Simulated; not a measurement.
**Te (space group P3_121, No. 152; made of chains)**

```
CELL_PARAMETERS angstrom
      4.62412     0.00000     0.00000
     -2.31206     4.00460     0.00000
      0.00000     0.00000     5.90339
ATOMIC_POSITIONS crystal
  Te 0.25335 0.00000 0.33333
  Te 0.00000 0.25335 0.66667
  Te 0.74665 0.74665 0.00000
```

Method: r2SCAN, scalar-relativistic without spin-orbit coupling. k-mesh 8×8×6 (Γ-centred); smearing 0.05 eV (Fermi–Dirac).

| Item | Result |
|---|---|
| Volume per atom | 36.44 Å³ |
| Density | 5.81 g/cm³ |
| Band gap | 0.55 eV, indirect, from near H to H (the highest filled level sampled is at the mesh point k = (1/4, 3/8, -1/2); the true band top near it was not located more finely) |
| Electron mass | 0.089 mₑ along c, 0.11 mₑ across |
| Total energy | -6994.823 eV/atom (σ→0; compares only within this code and set-up) |

Spin-orbit coupling, missing from the scalar runs, can matter with Te. Effective masses come from finite differences of ±0.01 Å⁻¹. Stability against distortions was not tested. No dispersion term is included, though the crystal is made of layers, chains or molecules, so its spacings can come out too wide.
